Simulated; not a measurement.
An input for a neutral As vacancy in a 16-atom supercell of wurtzite AlAs, whose atoms relax in the host's fixed cell (r2SCAN, PAW, cutoff 500 eV, no spin-orbit coupling):

Input:
```yaml
crystal:
  lattice:
    - [8.0108310898, 0.0000000001, 0]
    - [-4.005415545, 6.9375832292, 0]
    - [4.0054155449, 6.9375832292, 6.5889485957]
  atoms:
    - { symbol: Al, position: [0.3335766431, 0.1669099765, 0.9997566902], spin: 0.5 }
    - { symbol: Al, position: [0.3335766431, 0.6669099765, 0.9997566902], spin: 0 }
    - { symbol: Al, position: [0.8335766431, 0.1669099765, 0.9997566902], spin: 0 }
    - { symbol: Al, position: [0.8335766431, 0.6669099765, 0.9997566902], spin: 0 }
    - { symbol: Al, position: [0.6669099765, 0.8335766431, 0.4997566902], spin: 0.5 }
    - { symbol: Al, position: [0.6669099765, 0.3335766431, 0.4997566902], spin: 0.5 }
    - { symbol: Al, position: [0.1669099765, 0.8335766431, 0.4997566902], spin: 0.5 }
    - { symbol: Al, position: [0.1669099765, 0.3335766431, 0.4997566902], spin: 0 }
    - { symbol: As, position: [0.7078900235, 0.0412233569, 0.6254433098], spin: 0 }
    - { symbol: As, position: [0.2078900235, 0.5412233569, 0.6254433098], spin: 0 }
    - { symbol: As, position: [0.2078900235, 0.0412233569, 0.6254433098], spin: 0 }
    - { symbol: As, position: [0.0412233569, 0.2078900235, 0.1254433098], spin: 0 }
    - { symbol: As, position: [0.0412233569, 0.7078900235, 0.1254433098], spin: 0 }
    - { symbol: As, position: [0.5412233569, 0.2078900235, 0.1254433098], spin: 0 }
    - { symbol: As, position: [0.5412233569, 0.7078900235, 0.1254433098], spin: 0 }
basis: { ecutwfc: 500, ecutrho_ratio: 4, xc_grid: 4, fft_grid_basis: typed }
kpoints: { mp_grid: { grid: [5, 5, 5] } }
hamiltonian:
  xc: r2scan
  dispersion: none
  pseudopotentials: { kind: paw }
magnetization: { spin_polarized: true }
scf: { occupations: { method: fermi_dirac, width: 0.01 } }
relax: { f_tol: 0.02, max_steps: 45 }
output: { forces: true, stress: true }
checkpoint: { write: state.ck, write_every: 1000 }
```

Question: Which set-up lines will the program print for symmetry, k-points, plane waves at Γ and bands?

Answer: Space group P3m1 (ITA 156) with 6 operations, k-points 19 of 125, 9247 plane waves at Γ, 81 bands.

Question: And the final pressure?

Answer: -2.7 GPa (compression positive).

Other magnetic orders were not ruled out. Small neutral supercell, no image correction; dilute-limit values will differ. No symmetry-breaking start was tried, so stability is untested. The seeded moments were lost during the SCF, and the cell ended as a nearly non-magnetic metal.
